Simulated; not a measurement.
**A computed series for WC: point defects**

Start from a 16-atom supercell of WC (space group P-6m2, No. 187; a = 2.9219 Å, c = 2.8471 Å) at its relaxed geometry.

One neutral defect a cell, atoms relaxed at fixed cell.

Method: PBE, PAW, cutoff 420 eV, scalar-relativistic without spin-orbit coupling.

| change | largest displacement of a host atom from its site in the perfect cell | pressure | energy gained by relaxation |
|---|---|---|---|
| perfect supercell | – | 0.0 GPa | – |
| Cr on a W site | 0.03 Å | -8.0 GPa | – |
| Re on a W site, symmetric start | 0.01 Å | -2.7 GPa | 0.01 eV |
| Sn on a C site, symmetric start | 0.25 Å | 44.2 GPa | 6.41 eV |
| Sn on a W site, symmetric start | 0.13 Å | 11.7 GPa | 0.82 eV |

The magnetic state is the one reached from the starting moments; the real material's order can differ, and small cells can't hold many antiferromagnetic ones. The cell is small, so the values are those of an ordered compound at a high defect concentration; dilute-limit values will differ. Defects with a symmetric start kept the site's symmetry and may sit on a saddle; the others started slightly shaken. Seeded moments were not kept for Cr on a W site. Spin-polarised in the final run: Cr on a W site; the other runs are not.
